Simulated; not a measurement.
Consider MoP (space group P-6m2, No. 187).

```xyz
2
Lattice="3.2350 0.0000 0.0000 -1.6175 2.8016 0.0000 0.0000 0.0000 3.1816" Properties=species:S:1:pos:R:3 pbc="T T T"
Mo     0.0000     0.0000     0.0000
P      1.6175     0.9339     1.5908
```

Cartesian axes are those of the cell as printed.

Level of theory: r2SCAN (PAW, no spin-orbit coupling).

It is then changed as follows: strain tensor (xx, yy, zz, yz, xz, xy) = (+2.15, −2.66, −1.17, +0.16, +0.91, −0.05) %, atoms relaxed at fixed cell.

Question: What happens to the energy relative to the base?

Answer: The energy grows by 19 meV/atom.

Question: Predict the new largest internal atomic displacement.

Answer: The largest internal atomic displacement amounts to 0.013 Å.

Without a gap, meshes like the base's 17×17×15 leave anisotropic stresses uncertain by several tenths of a GPa, and small strain energies with them. No phonon test of stability was made. All final runs are without spin polarisation. An odd electron count without spin: MoP.
